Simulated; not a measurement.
Start from VO2 in the rutile structure (space group P4_2/mnm, No. 136; a = 4.540 Å, c = 2.830 Å; ferromagnetic).

All numbers come from r2SCAN/PAW, without spin-orbit coupling.

Before the change:

```
Quantity                     Value
-------------------  -------------
Largest site moment        0.89 μB
Pressure                   0.0 GPa
Magnetic state       ferromagnetic
```

Now apply this change: every lattice vector is stretched by 0.93 %; the atoms relax in the strained cell.

Problem. What happens to the largest site moment?

Solution. The largest site moment hardly moves (0.89 μB against 0.91 μB).

Problem. Predict the new energy relative to the base.

Solution. The energy rises by 5.5 meV/atom.

Problem. Estimate the effect on the pressure.

Solution. The pressure (mean of the normal stresses, compression positive) goes from zero to -6.3 GPa.

Problem. What happens to the largest internal atomic displacement?

Solution. The largest internal atomic displacement is 0.011 Å.

Problem. Predict the new magnetic state.

Solution. The magnetic state is still ferromagnetic.

Other magnetic orders, which the real material may have, were not ruled out. No phonon test of stability was made. No Hubbard U is applied, and correlation can decide whether such a compound is a metal.
